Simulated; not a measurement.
Consider a (111) superlattice of 7 double layers of AlN and 11 of GaN (both in the zinc blende type), in-plane lattice that of GaN; the cell holds Al7N18Ga11 (AlN and GaN held in this type, which need not be the stable form). Offsets are the edge of GaN less that of AlN. Slopes are taken along the normal, in the direction from a metal atom to the N atom bonded straight above it.

Levels used, each named beside its values: PBE (plane waves to 420 eV, PAW); HSE06 (plane waves to 420 eV, PAW). Geometries and values that name no level are of the first. Scalar-relativistic, without spin–orbit coupling; PBE gaps are too small against experiment. Its k-point mesh 9×9×1, Fermi–Dirac width 0.01 eV. HSE06 ran on meshes of its own (9×9×3); its edges and gaps are taken over the mesh and over extra points off it, mostly where PBE has its edges.

**Question.** Predict its period, gap and band alignment.

**Answer.** 
* **period**: 46.48 Å
* **in-plane lattice vector**: 3.216 Å
* **strain of bulk AlN held on this lattice, in plane and along the normal**: +3.30 %, then -1.10 %
* **PBE gap of the superlattice over the mesh and listed points off it**: 1.68 eV
* **slope of the mean potential energy in AlN**: +1.1 MV/cm × e
* **slope of the mean potential energy in GaN**: -0.7 MV/cm × e
* **valence offset, GaN less AlN (PBE)**: +0.51 eV
* **conduction offset, GaN less AlN (PBE)**: -0.99 eV
* **alignment (PBE)**: type I (straddling)
* **valence offset, GaN less AlN (HSE06 edges on the PBE line-up)**: +0.62 eV
* **conduction offset, GaN less AlN (HSE06 edges on the PBE line-up)**: -0.88 eV
* **alignment (HSE06 edges on the PBE line-up)**: type I (straddling)
